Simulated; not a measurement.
The parent structure is MgSe in the rock salt structure (space group Fm-3m, No. 225).

```yaml
crystal:
  lattice:
    - [0.00000, 2.75402, 2.75402]
    - [2.75402, 0.00000, 2.75402]
    - [2.75402, 2.75402, 0.00000]
  atoms:
    - { symbol: Mg, position: [0.00000, 0.00000, 0.00000] }
    - { symbol: Se, position: [0.50000, 0.50000, 0.50000] }
```

Cartesian axes are those of the cell as printed.

The values are results of PBE (PAW; 420 eV plane waves; no SOC), not measurements.

For the base:

| Property | Value |
|---|---|
| Valence-band top at Γ | 0.00, 0.00, 0.00 eV |
| Band gap | 1.77 eV |
| Smallest direct gap | 2.40 eV |

It is then changed as follows: tensor shear ε_xy = +1.71 % (engineering shear γ = 0.0342), atoms relaxed at fixed cell.

Question: What does the calculation give for the valence-band top at Γ after the change?

Answer: The valence-band top at Γ (three highest levels, from the VBM) changes from 0.00, 0.00, 0.00 eV to 0.00, -0.17, -0.32 eV.

Question: What happens to the band gap?

Answer: The band gap falls by 0.19 eV to 1.58 eV.

Question: What happens to the smallest direct gap?

Answer: The smallest direct gap drops by 0.18 eV, from 2.40 eV to 2.22 eV.

The cells carry an imposed strain or load. No phonon test of stability was made.
